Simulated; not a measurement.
A 108-atom cell of Ru on the Al site in fcc Al, charge 0, off equilibrium (a step of a relaxation). These are PBE, PAW (plane waves to 420 eV) values and carry that method's errors. 4×4×4 shifted k-points, no spin polarisation. The relaxation began from host sites. No random moves were made, so the site's symmetry is held.

```
108
Lattice="12.126 0.000 0.000 0.000 12.126 0.000 0.000 0.000 12.126" Properties=species:S:1:pos:R:3 pbc="T T T"
Ru     0.000     0.000     0.000
Al     0.000     1.931     1.931
Al     1.931     0.000     1.931
Al     1.931     1.931     0.000
Al     0.000     0.000     4.048
Al     0.000     2.012     6.063
Al     2.012     0.000     6.063
Al     1.992     1.992     4.005
Al     0.000     0.000     8.078
Al     0.000     1.931    10.195
Al     1.931     0.000    10.195
Al     1.992     1.992     8.121
Al     0.000     4.048     0.000
Al     0.000     6.063     2.012
Al     1.992     4.005     1.992
Al     2.012     6.063     0.000
Al     0.000     4.024     4.024
Al     0.000     6.063     6.063
Al     2.019     4.031     6.063
Al     2.019     6.063     4.031
Al     0.000     4.024     8.102
Al     0.000     6.063    10.114
Al     1.992     4.005    10.134
Al     2.019     6.063     8.095
Al     0.000     8.078     0.000
Al     0.000    10.195     1.931
Al     1.992     8.121     1.992
Al     1.931    10.195     0.000
Al     0.000     8.102     4.024
Al     0.000    10.114     6.063
Al     2.019     8.095     6.063
Al     1.992    10.134     4.005
Al     0.000     8.102     8.102
Al     0.000    10.195    10.195
Al     1.992     8.121    10.134
Al     1.992    10.134     8.121
Al     4.048     0.000     0.000
Al     4.005     1.992     1.992
Al     6.063     0.000     2.012
Al     6.063     2.012     0.000
Al     4.024     0.000     4.024
Al     4.031     2.019     6.063
Al     6.063     0.000     6.063
Al     6.063     2.019     4.031
Al     4.024     0.000     8.102
Al     4.005     1.992    10.134
Al     6.063     0.000    10.114
Al     6.063     2.019     8.095
Al     4.024     4.024     0.000
Al     4.031     6.063     2.019
Al     6.063     4.031     2.019
Al     6.063     6.063     0.000
Al     4.022     4.022     4.022
Al     4.036     6.063     6.063
Al     6.063     4.036     6.063
Al     6.063     6.063     4.036
Al     4.022     4.022     8.103
Al     4.031     6.063    10.107
Al     6.063     4.031    10.107
Al     6.063     6.063     8.090
Al     4.024     8.102     0.000
Al     4.005    10.134     1.992
Al     6.063     8.095     2.019
Al     6.063    10.114     0.000
Al     4.022     8.103     4.022
Al     4.031    10.107     6.063
Al     6.063     8.090     6.063
Al     6.063    10.107     4.031
Al     4.022     8.103     8.103
Al     4.005    10.134    10.134
Al     6.063     8.095    10.107
Al     6.063    10.107     8.095
Al     8.078     0.000     0.000
Al     8.121     1.992     1.992
Al    10.195     0.000     1.931
Al    10.195     1.931     0.000
Al     8.102     0.000     4.024
Al     8.095     2.019     6.063
Al    10.114     0.000     6.063
Al    10.134     1.992     4.005
Al     8.102     0.000     8.102
Al     8.121     1.992    10.134
Al    10.195     0.000    10.195
Al    10.134     1.992     8.121
Al     8.102     4.024     0.000
Al     8.095     6.063     2.019
Al    10.134     4.005     1.992
Al    10.114     6.063     0.000
Al     8.103     4.022     4.022
Al     8.090     6.063     6.063
Al    10.107     4.031     6.063
Al    10.107     6.063     4.031
Al     8.103     4.022     8.103
Al     8.095     6.063    10.107
Al    10.134     4.005    10.134
Al    10.107     6.063     8.095
Al     8.102     8.102     0.000
Al     8.121    10.134     1.992
Al    10.134     8.121     1.992
Al    10.195    10.195     0.000
Al     8.103     8.103     4.022
Al     8.095    10.107     6.063
Al    10.107     8.095     6.063
Al    10.134    10.134     4.005
Al     8.103     8.103     8.103
Al     8.121    10.134    10.134
Al    10.134     8.121    10.134
Al    10.134    10.134     8.121
```

Task: Which atoms (counted from 1) feel the largest forces, and how much energy is released by the end of this relaxation?

Result: 
| atom | Fx | Fy | Fz | size (eV/Å) |
|---|---|---|---|---|
| Al2 | 0.00 | 0.24 | 0.24 | 0.34 |
| Al3 | 0.24 | 0.00 | 0.24 | 0.34 |
| Al4 | 0.24 | 0.24 | 0.00 | 0.34 |
| Al10 | 0.00 | 0.24 | -0.24 | 0.34 |
| Al11 | 0.24 | 0.00 | -0.24 | 0.34 |
| Al28 | 0.24 | -0.24 | 0.00 | 0.34 |
| Al26 | 0.00 | -0.24 | 0.24 | 0.34 |
| Al34 | 0.00 | -0.24 | -0.24 | 0.34 |
| Al100 | -0.24 | -0.24 | 0.00 | 0.34 |
| Al83 | -0.24 | 0.00 | -0.24 | 0.34 |
| Al76 | -0.24 | 0.24 | 0.00 | 0.34 |
| Al75 | -0.24 | 0.00 | 0.24 | 0.34 |
Relaxation lowers the energy by 0.10 eV.
